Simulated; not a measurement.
**PbO, response to strain**

Take PbO (space group P4/nmm, No. 129; a = 4.034 Å, c = 4.994 Å; layered, stacked along the Cartesian z axis) as the base. Axes: x, y, z lie along a, b, c of the conventional cell.

Strains are applied to the cell and any free atomic positions relax.

Level of theory: PBE-D3(BJ) (plane waves to 420 eV, PAW, no spin-orbit coupling).

Notes on the quantities. band gap: an upper bound: an edge found on the path is not a true extremum; the base alone; energy relative to the base: free energy F; pressure: mean of the normal stresses, compression positive.

```tsv
change	band gap	energy relative to the base	pressure
base	1.27 eV	0 meV/atom	0.01 GPa
uniaxial strain ε_xx = −3.00 %	1.07 eV	+3.9 meV/atom	1.58 GPa
uniaxial strain ε_xx = −2.40 %	1.11 eV	+2.5 meV/atom	1.24 GPa
uniaxial strain ε_xx = −1.80 %	1.15 eV	+1.4 meV/atom	0.92 GPa
uniaxial strain ε_xx = −1.20 %	1.19 eV	+0.6 meV/atom	0.60 GPa
```

Spin-orbit coupling, missing from the scalar runs, can matter with Pb. No phonon test of stability was made. The program warned that a D3 coordination switch lies within reach, so dispersion energies are less smooth here.

The program is a first-principles code.
